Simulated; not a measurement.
Amorphous alumina (Al$_{72}$O$_{108}$), 180 atoms at 2.88 g/cm³, one PBE-relaxed geometry, zone centre. Methods: PBE, scalar-relativistic without spin-orbit coupling; r2SCAN, scalar-relativistic without spin-orbit coupling. Plane waves to 420 eV (r2SCAN 500 eV). At PBE the levels at the filled edge of the gap are localised (band-tail or defect states), and the nearest spread-out levels lie 4.0 eV apart at the zone centre. All rungs ran without spin polarisation.

The cell was made by melting and quenching with the CHGNet potential and then relaxed with DFT. O atoms were pushed apart under 1.9 Å during the dynamics, to hinder bonds among them. The hot cell started wider than the set density and was brought back towards it in steps. It is the lowest in DFT energy of 4 quenches. It is a model cell: composition and starting density were chosen by hand, and all elements were melted together. No dispersion term was used. Its density started from a set value of 2.88 and ended at 2.88 g/cm³. The simulated quench (nominally 280 K/ps over its main leg) is rapid and tends to freeze in more defects than a deposited or slowly cooled glass has. A cell of this size samples the disorder only roughly. The volume was held where the preparation left it and the shape relaxed, at a PBE pressure of 0.2 GPa.

The relaxation ran on the zone centre alone. At PBE the level gap is 3.28 eV on a 2×2×2 Γ-centred mesh, and the spacing at the zone centre alone 3.28 eV.

Problem. What zone-centre spacing does r2SCAN give, roughly?

Solution. 3.88 eV (+0.60 eV against PBE).

The highest filled and the lowest empty state spread over these numbers of atoms (participation numbers): PBE: 6.9 and 142.8; r2SCAN: 6.1 and 138.4.
